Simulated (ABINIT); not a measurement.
ABINIT run on HfSeS (P3m1, 3 atoms in the cell): self-consistent single point.

Level of theory: LDA (PW92), PAW (JTH v2.0 LDA PAW) (plane waves; ABINIT).

The change in words: lattice scaled by 0.985. Reference geometry:
```
CELL_PARAMETERS angstrom
      3.73166     0.00000     0.00000
     -1.86583     3.23171     0.00000
      0.00000     0.00000     6.33343
ATOMIC_POSITIONS crystal
  Hf 0.00000 0.00000 0.98812
  Se 0.33333 0.66667 0.24248
  S  0.66667 0.33333 0.76939
```

Reference input (self-consistent single point, DFT, LDA (PW92), plane waves, PAW (JTH v2.0 LDA PAW)): pseudos = [Hf.LDA_PW-JTH.xml, Se.LDA_PW-JTH.xml, S.LDA_PW-JTH.xml]; ecut = 21 Ha; pawecutdg = 42 Ha; pawxcdev = 0; occopt = 1; ngkpt = 7 7 4; nshiftk = 1; shiftk = 0 0 0; potentials = JTH v2.0 LDA PAW; nband = 14; kptopt = 1; nstep = 60. This run's input differs from it in these lines:

```diff
@@ -3,6 +3,6 @@
 pseudos "Hf.LDA_PW-JTH.xml, Se.LDA_PW-JTH.xml, S.LDA_PW-JTH.xml"
-acell 3.7316560611 3.7316560611 6.3334250000 Angstrom
+acell 3.6756809294 3.6756809294 6.2384240000 Angstrom
 rprim
-         1.0000000000   -0.0000000038    0.0000000000
-        -0.4999999967    0.8660254057    0.0000000000
+         1.0000000000    0.0000000725    0.0000000000
+        -0.5000000628    0.8660253675    0.0000000000
          0.0000000000    0.0000000000    1.0000000000
@@ -13,5 +13,5 @@
 xcart
-         0.0000000000    0.0000000000   11.8262536293
-         0.0000000155    4.0713632163    2.9021070113
-         3.5259039811    2.0356815948    9.2083970367
+         0.0000000000    0.0000000000   11.6488605251
+        -0.0000002906    4.0102924509    2.8585755780
+         3.4730149938    2.0051464771    9.0702716263
 ecut 21
```

Output, abridged:

```
--- !BeginCycle
solver: {iscf: 17, nstep: 60, nline: 4, wfoptalg: 10, }
tolerances: {toldfe: 1.00E-09, }
...

     iter   Etot(hartree)      deltaE(h)  residm     nres2
 ETOT  1  -69.401844093218    -6.940E+01 2.703E+00 2.208E+00
 ETOT  2  -70.503921487090    -1.102E+00 3.404E-02 4.246E+00
 ETOT  3  -70.487032463396     1.689E-02 8.853E-03 1.288E+00
 ETOT  4  -70.481156091712     5.876E-03 3.951E-03 4.185E-02
 ETOT  5  -70.481611184712    -4.551E-04 2.426E-03 1.101E-02
   [... 3 lines left out ...]
 ETOT  9  -70.481559439729    -3.476E-08 1.665E-03 3.802E-06
 ETOT 10  -70.481559443815    -4.085E-09 1.319E-03 9.435E-07
 ETOT 11  -70.481559444659    -8.441E-10 4.914E-04 1.104E-07
 ETOT 12  -70.481559445090    -4.311E-10 3.437E-04 1.390E-08
 At SCF step   12, etot is converged :
  for the second time, diff in etot=  4.311E-10 < toldfe=  1.000E-09

 Cartesian components of stress tensor (hartree/bohr^3)
  sigma(1 1)=  9.29804651E-05  sigma(3 2)=  0.00000000E+00
  sigma(2 2)=  9.29804661E-05  sigma(3 1)=  0.00000000E+00
  sigma(3 3)=  4.95779918E-05  sigma(2 1)=  1.89247017E-13

 ----iterations are completed or convergence reached----

 reduced coordinates (array xred) for    3 atoms
       0.000000000000      0.000000000000      0.988119995679
       0.333333333333      0.666666666667      0.242479998940
       0.666666666667      0.333333333333      0.769389996634
 cartesian forces (eV/Angstrom) at end:
    1     -0.00000000000000    -0.00000000000000    -0.07231621984650
    2     -0.00000000000000    -0.00000000000000     0.05586373819115
   [... lines left out ...]
 Fermi (or HOMO) energy (hartree) =   0.00569   Average Vxc (hartree)=  -0.36652
 Fermi (or HOMO) energy (eV) =   0.15496   Average Vxc (eV)=  -9.97340
   [... lines left out ...]
local_psp           : -2.88737639723592E+01
total_energy        : -7.04815555086237E+01
total_energy_eV     : -1.91790066199506E+03
...

-Cartesian components of stress tensor (GPa)         [Pressure= -2.3099E+00 GPa]
- sigma(1 1)=  2.73557927E+00  sigma(3 2)=  0.00000000E+00
- sigma(2 2)=  2.73557930E+00  sigma(3 1)=  0.00000000E+00
- sigma(3 3)=  1.45863463E+00  sigma(2 1)=  5.56783852E-09

 Calculation completed.
```

The run converged in 12 iterations. Against the reference run the free energy goes down by 28.5 meV/atom, the pressure goes from -5.84 to -2.31 GPa, the largest force goes from 0.529 to 0.072 eV/Å and the gap on the mesh goes from 0.731 to 0.657 eV.

The starting cell comes from a database of computed structures (which also holds hypothetical and non-ambient phases and stackings), without a prior relaxation at this level. Its lattice was rescaled by a random factor within 2.5 % of one. For this run, on top of that: lattice scaled by 0.985. Spin-orbit coupling is off.

Cost on one core of a shared machine: roughly 60 s.
